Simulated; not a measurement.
HgTe: energy against volume

HgTe (zinc blende, F-43m, 34.483 Å³/atom at rest, cube axes along x, y and z) under an equal strain ε along all three axes. PBEsol in a plane-wave DFT program (PAW, default set), scalar-relativistic with no spin-orbit coupling, 420 eV, 9×9×9 Γ-centred mesh, Fermi-Dirac smearing 0.05 eV; ions are relaxed within the symmetry of each cell.

Here V stands for volume and E for E less E0.

| volume (Å³/atom) | E less E0 (meV/atom) | pressure (GPa) |
|---|---|---|
| 31.472 | ? | ? |
| 32.455 | 17.73 | 2.98 |
| 32.955 | 9.76 | 2.15 |
| 33.459 | 4.25 | 1.37 |
| 33.969 | 1.04 | 0.66 |
| 34.483 | 0.00 | 0.00 |
| 35.003 | 1.00 | -0.61 |
| 35.528 | 3.92 | -1.16 |
| 36.058 | 8.63 | -1.67 |
| 36.594 | 15.01 | -2.14 |

Task: Using the third-order Birch-Murnaghan form, a cubic in V^(-2/3), estimate the missing E at V = 31.472 from the other rows, showing the fit.

Result: With u = V^(-2/3) - 0.0944, the rows have u = 0.0038831, 0.0028865, 0.0019070, 0.0009407, -0.0000091, -0.0009463, -0.0018692, -0.0027782, -0.0036750. Least squares gives E = 0.005 + 18.6·u + 1142944·u² + 7208674·u³. Residuals (row less fit): -0.003, 0.005, 0.003, 0.000, -0.005, -0.005, 0.004, 0.010, -0.005; standard error 0.007 (degrees of freedom: 5). Its minimum lies at u = -0.0000081, so V0 = (0.0943919)^(-3/2) = 34.48. There d²E/du² = 2286000, so B0 = (4/9) × 34.48^(-7/3) × 2286000 × 0.160218 = 42.1 GPa (the last factor turns the table's units into GPa). At the withheld row, u = 0.0059191, so E = 0.005 + 18.6 × 0.0059191 + 1142944 × 0.0059191² + 7208674 × 0.0059191³ = 41.654 meV/atom. The calculation gives 41.66 meV/atom, 0.006 meV/atom above the prediction (0.0 % of the range of E in the table). The row lies outside the fitted rows, so this is an extrapolation. From the scatter of the fitted rows alone, a prediction at this place has a standard error of 0.032 meV/atom, so the miss is 0.2 times that.

This level leaves no gap over 0.05 eV at strain -3.00, -2.00, -1.50, -1.00, -0.50, 0.00, 0.50, 1.00, 1.50, 2.00 %, where the mesh may be coarse. Other structures, which can take over under pressure, weren't tried. Rows are the converged runs of the series near zero and its far end; series whose fitted rows scatter by over a few per cent of the range, as at a crossing or softening among them, aren't shown in this form.
